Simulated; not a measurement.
**Ca2FeH6 under a change: tensor shear ε_yz = −3.10 %**

Start from Ca₂FeH₆ (space group Fm-3m, No. 225; a = 6.929 Å; non-magnetic; a cell from a computed database, its experimental status unchecked). Axes: x, y, z lie along the cube axes.

Perturbation: a pure shear with ε_yz = ε_zy = -0.0310; the atoms relax in the strained cell.

Level of theory: PBEsol (PAW, no spin-orbit coupling). k-mesh 8×8×8 (Γ-centred); smearing 0.05 eV (Fermi–Dirac).

- Volume per atom = 9.23 Å³ (base 9.24 Å³)
- Space group = Immm (No. 71) (base Fm-3m (No. 225))
- Shortest interatomic distance = 1.587 Å (base 1.588 Å)
- Energy relative to the base (free energy F) = +4.6 meV/atom
- Pressure (mean of the normal stresses, compression positive) = 0.16 GPa (base -0.01 GPa)
- Band gap = 1.35 eV (base 1.36 eV)
- Gap character = indirect, W → X
- Smallest direct gap = 1.36 eV (base 1.37 eV)
- Stress (xx, yy, zz, yz, xz, xy; compression positive) = (0.01, 0.23, 0.23, 2.59, 0.00, 0.00) GPa

Stability against distortions was not tested. Seeded moments were not kept for the base. The final runs are not spin-polarised. Labels are those of the standard path for the cell's own space group.
